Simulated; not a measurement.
Base system: ZrSe₂ in the CdI2 type structure (space group P-3m1, No. 164; a = 3.660 Å, c = 5.841 Å; layered, stacked along the Cartesian z axis; relaxed with 0.1 eV smearing). At this level the cell comes out clearly smaller than the measured one and the bands overlap, whereas real ZrSe₂ is a semiconductor; the stresses belong to this overbound, semimetallic state. Axes: x lies along a and z along c of the hexagonal cell.

Calculations: plane-wave PAW DFT at the PBEsol-D3(BJ) level (unnamed code 420 eV), without spin-orbit coupling.

Modification: an isotropic linear strain of −1.00 %; the atoms relax in the strained cell.

Q: Predict the stress tensor and what it implies for the stiffness.

A: Stress of the strained cell less that of the base (GPa, compression positive):
```
    1.6     0.0     0.0
    0.0     1.6     0.0
    0.0     0.0     1.3
```

Then B = −ΔP/(ΔV/V₀) with ΔV/V₀ = -0.0297 gives secant stiffness values (nonlinear terms included at this strain): B (at held cell shape, above the free-shape value) ≈ 52 GPa.

Stability against distortions was not tested. All final runs are without spin polarisation.
